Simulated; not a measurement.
We look at the energy of one form of NaCl over another. The value is E(A) − E(B), in meV per atom.

A: NaCl (P4/mmm), 2 atoms in the cell; this is a structure built by hand that this text hasn't matched to a measured one, k-point mesh 8×8×6 on the run's own vectors.
```yaml
crystal:
  lattice:
    - [5.06263, 0.00000, 0.00000]
    - [0.00000, 5.06263, 0.00000]
    - [0.00000, 0.00000, 4.97835]
  atoms:
    - { symbol: Na, position: [0.00000, 0.00000, 0.94033] }
    - { symbol: Cl, position: [0.00000, 0.00000, 0.44031] }
```

B: NaCl (rock salt, Fm-3m), 2 atoms in the cell, k-point mesh 10×10×10 on the run's own vectors.
```
NaCl
1.0
    0.00000     2.79067     2.79067
    2.79067     0.00000     2.79067
    2.79067     2.79067     0.00000
Na Cl
1 1
Cartesian
  0.00000   0.00000   0.00000
  2.79067   2.79067   2.79067
```

Plane-wave PAW calculations with the program, its default PAW set, cutoff 420 eV, 500 eV for r2SCAN. The structures are at rest with PBE+D3(BJ); other levels are single points on them. HSE06 runs on coarser k-point meshes, mended by the PBE difference between the two meshes. Neutral cells; Fermi-Dirac smearing of at most 0.05 eV in the solids, energies taken to zero width. The lattices are those relaxed with PBE+D3(BJ), so at other levels the solids can be strained, which adds to the spread. A dispersion term (D3(BJ), or D4 for r2SCAN) was computed beside these levels and is taken off wherever the name lacks it. No zero-point or thermal terms. No phonons were computed, so the higher form may be unstable once its symmetry is let go.

**Question.** Estimate the value that r2SCAN+D4 returns for this input.

**Answer.** 563 meV/atom for A less B, so NaCl (rock salt, Fm-3m) (B) lies lower.

**Question.** How does the value move with the functional?

**Answer.** 
```json
[
 {"Functional": "PBE", "value (meV/atom)": "439", "less r2SCAN+D4": "-124"},
 {"Functional": "PBE+D3(BJ)", "value (meV/atom)": "601", "less r2SCAN+D4": "38"},
 {"Functional": "HSE06", "value (meV/atom)": "459", "less r2SCAN+D4": "-104"}
]
```

The levels span 162 meV/atom, from PBE (439) to PBE+D3(BJ) (601).
